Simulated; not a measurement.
We consider Ca(OH)2 (P-3m1, No. 164), described by PBE-D3(BJ) (PAW).

Run with plane-wave cutoff 520 eV, scalar-relativistic PAW data made under PBE.

Computed at the level's own relaxed cell.

Task: What does this level give for the equilibrium volume per atom, lattice constant a and lattice parameter c?

Result: 
equilibrium volume per atom: 10.64 Å³/atom
lattice constant a: 3.587 Å
lattice parameter c: 4.774 Å

Note: the relaxation could not lower the start's symmetry, so the cell can be a saddle point above a distorted one; the bulk modulus comes from volumes at which shape and atoms were relaxed.

The program is a quantum-chemistry and plane-wave code.
